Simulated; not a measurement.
**NH2 on the 1x1 (100) surface of monoclinic ZrO2 (cut with top plane 2 O), one in a 1x1 cell, started at the site 'hollow O-O-O'**

Host crystal: monoclinic ZrO2, with a band gap (PBE, scalar-relativistic without spin-orbit coupling).

Calculation: r2SCAN, at the PBE geometry and the start's symmetry (plane waves to 500 eV, PAW).

Model: 27-atom slab, 9.4 Å thick at the start under the adsorbate (thin: gaps and levels are the slab's own), 4x4x1 mesh, Fermi-Dirac 0.01 eV, dipole correction, single point; no symmetry held, on the structure that PBE left; spin-polarised, ending with about 1.0 μB a cell; orders that need a larger cell were not tried, no spin-orbit, no U, no dispersion correction. The program's check for a lower electronic state was not made. At the end it is bonded to Zr. In PBE it is, or lies within 0.03 eV of, the lowest of the starts that converged; the order may differ at this level.

- adsorption energy against NH3(g) − ½ H2(g) at the same level = 1.09 eV
- gap of the slab on its k-mesh = 1.03 eV
- highest filled level below the top vacuum level = 5.77 eV
- change of the step from the bottom to the top vacuum level, against the clean slab = -1.79 eV
- height of the binding atom over the mean of the host atoms within 0.3 Å of the top one = 0.714 Å
- magnetic moment of the cell = 1.00 μB
- nearest host atoms of the binding atom = Zr at 2.31 Å, O at 2.88 Å, O at 2.94 Å
- caution = the clean host was not checked against rearrangement in a larger or rattled cell
- note = in the relaxation the adsorbate left its starting site by 0.8 Å
- cost = around 10 core-minutes (rough)

A negative adsorption energy means that the adsorbate is more stable on the surface than in its reference.
